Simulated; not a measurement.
Start from black phosphorus, P (space group Cmce, No. 64; a = 3.323 Å, b = 10.187 Å, c = 4.159 Å; layered, stacked along the Cartesian y axis; relaxed with 0.1 eV smearing).

Calculations: unnamed code, PBE-D3(BJ), PAW, cutoff 420 eV, spin-orbit coupling left out.

Before the change:

* **Pressure**: 0.0 GPa
* **Band gap**: zero

It is then changed as follows: every lattice vector is shortened by 2.06 %, atoms relaxed at fixed cell.

### Question
How does this affect the energy relative to the base?

### Answer
The energy (electronic free energy at 0.1 eV Fermi-Dirac smearing) goes up by 9.8 meV/atom.

### Question
What does the calculation give for the pressure after the change?

### Answer
The pressure (mean of the normal stresses, compression positive) goes from zero to 3.1 GPa.

### Question
What does the calculation give for the largest internal atomic displacement after the change?

### Answer
The largest internal atomic displacement is 0.035 Å.

### Question
Predict the new band gap.

### Answer
The band gap is still zero.

The changed cell carries an imposed strain. No phonon test of stability was made. The zero gap before the change is a failure of this level of theory: real black phosphorus is a narrow-gap semiconductor at ambient pressure.
